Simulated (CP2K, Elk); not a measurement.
An Elk input for a self-consistent single point of CuAu (P1, 2 atoms in the cell) (DFT, LDA (PW92), all-electron FP-LAPW, Elk's shipped species files, LAPW+lo basis):

```
tasks
  0

xctype
  3

rgkmax
  7.5

gmaxvr
  16.0

nxoapwlo
  1

rmtscf
  0.9

stype
  3

swidth
  0.00367493

scale
  1.889726125

avec
    2.8507000000    0.0000000000    0.0000000000
    0.0000000000    2.8507000000    0.0000000000
    0.0000000000    0.0000000000    3.5816100000

atoms
  2   : nspecies
  'Cu.in'   : spfname
  1   : natoms; atposl, bfcmt below
  0.4945140000  0.4953120000  0.5034670000    0.0 0.0 0.0
  'Au.in'   : spfname
  1   : natoms; atposl, bfcmt below
  0.0054860000  0.0046880000  -0.0034670000    0.0 0.0 0.0

ngridk
  9 9 7
```

Problem. Translate this input to CP2K.

Solution. This is the input that was run; spellings and numerical settings could be chosen otherwise.

```
&GLOBAL
  PROJECT run
  RUN_TYPE ENERGY_FORCE
  PRINT_LEVEL MEDIUM
&END GLOBAL
&FORCE_EVAL
  METHOD Quickstep
  STRESS_TENSOR ANALYTICAL
  &DFT
    BASIS_SET_FILE_NAME BASIS_MOLOPT
    POTENTIAL_FILE_NAME GTH_POTENTIALS
    &QS
      METHOD GPW
      EPS_DEFAULT 1E-10
    &END QS
    &MGRID
      CUTOFF 600
      REL_CUTOFF 60
      NGRIDS 5
    &END MGRID
    &SCF
      SCF_GUESS ATOMIC
      EPS_SCF 1E-7
      MAX_SCF 100
      ADDED_MOS 5
      &DIAGONALIZATION
        ALGORITHM STANDARD
      &END DIAGONALIZATION
      &MIXING
        METHOD BROYDEN_MIXING
        ALPHA 0.3
        NBUFFER 12
      &END MIXING
      &SMEAR ON
        METHOD FERMI_DIRAC
        ELECTRONIC_TEMPERATURE [K] 1160.45
      &END SMEAR
    &END SCF
    &KPOINTS
      SCHEME MONKHORST-PACK 9 9 7
    &END KPOINTS
    &XC
      &XC_FUNCTIONAL PADE
      &END XC_FUNCTIONAL
    &END XC
    &PRINT
      &MO
        EIGENVALUES T
        OCCUPATION_NUMBERS T
        NDIGITS 8
        FILENAME mo
        &EACH
          QS_SCF 0
        &END EACH
        ADD_LAST NUMERIC
      &END MO
      &MULLIKEN ON
      &END MULLIKEN
    &END PRINT
  &END DFT
  &SUBSYS
    &CELL
      A 2.85070000 0.00000000 0.00000000
      B 0.00000000 2.85070000 0.00000000
      C 0.00000000 0.00000000 3.58161000
      PERIODIC XYZ
    &END CELL
    &COORD
      SCALED
      Cu       0.49451400     0.49531200     0.50346700
      Au       0.00548600     0.00468800    -0.00346700
    &END COORD
    &KIND Cu
      BASIS_SET DZVP-MOLOPT-SR-GTH-q11
      POTENTIAL GTH-PADE-q11
    &END KIND
    &KIND Au
      BASIS_SET DZVP-MOLOPT-SR-GTH-q11
      POTENTIAL GTH-PADE-q11
    &END KIND
  &END SUBSYS
  &PRINT
    &FORCES ON
    &END FORCES
    &STRESS_TENSOR ON
    &END STRESS_TENSOR
  &END PRINT
&END FORCE_EVAL
```

Basis settings and potentials, where a program has them, do not carry over. This input uses DFT LDA (Pade form), GPW, DZVP-MOLOPT-SR-GTH basis, GTH-PADE potentials (GTH_POTENTIALS). LDA parametrisations can differ slightly between programs.

The starting cell comes from a database of computed structures (which also holds hypothetical and non-ambient phases and stackings), without a prior relaxation at this level. Its atoms were displaced at random from the sites of space group no. 123.
